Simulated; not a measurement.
**HgSe: response to strain**

The parent structure is HgSe in the zinc blende structure (space group F-43m, No. 216; a = 6.133 Å). Axes: x, y, z lie along the cube axes.

Strains are applied to the cell and any free atomic positions relax.

Method: PBEsol, no SOC.

Candidates:
(a) uniaxial strain ε_zz = −3.00 %
(b) uniaxial strain ε_zz = −2.00 %
(c) uniaxial strain ε_zz = −2.50 %
(d) uniaxial strain ε_zz = +1.50 %
(e) uniaxial strain ε_zz = −0.50 %

Notes on the quantities. energy relative to the base: free energy F.

Q: Order them by energy relative to the base, highest first.

A: (a) uniaxial strain ε_zz = −3.00 % (+5.2 meV/atom), (c) uniaxial strain ε_zz = −2.50 % (+3.6 meV/atom), (b) uniaxial strain ε_zz = −2.00 % (+2.3 meV/atom), (d) uniaxial strain ε_zz = +1.50 % (+1.2 meV/atom), (e) uniaxial strain ε_zz = −0.50 % (+0.1 meV/atom)

The mesh was chosen for an insulator and is coarse for the gapless case. Whether these cells are dynamically stable was not tested. The final runs are not spin-polarised.
